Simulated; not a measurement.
**One hop of the Os vacancy in TiOs (Pm-3m), neutral cell**

Defect: Os vacancy in TiOs (Pm-3m), neutral cell. Level of theory: PBE, PAW (plane waves to 420 eV).

36-site cell at the relaxed PBE lattice, a 2×2×3 k-point mesh shifted by half a step, smearing 0.10 eV, spin-restricted, no finite-size correction. Energies are static. Spin-orbit coupling is left out. Forms of the defect that were not tried may lie lower.

Barriers: single points on a 3×3×5 k-point mesh shifted by half a step at the bands' geometries (they differ from the bands' own by up to 0.48 eV, and are uncertain by about as much).

```
Route                                                     Start site over the lowest site run (eV)  Hop (Å)  Forward barrier (eV)  Backward barrier (eV)                     Neighbours at the start  Neighbours at the saddle                        Saddle order  Forward, on the band's own sampling (eV)
--------------------------------------------------------  ----------------------------------------  -------  --------------------  ---------------------  ------------------------------------------  ------------------------  ----------------------------------  ----------------------------------------
one Os atom jumps into the vacancy from a nearby Os site                                      0.00     3.09                  5.04                   5.04  5 Os at 3.09; 4 Ti at 2.66, 4 Ti at 2.68 Å            4 Ti at 2.36 Å  not checked, on a symmetry element                                      4.56
```

Paths come from nudged elastic bands with a climbing image.  A band can be held on a symmetry element, so unchecked saddle points there may be too high.
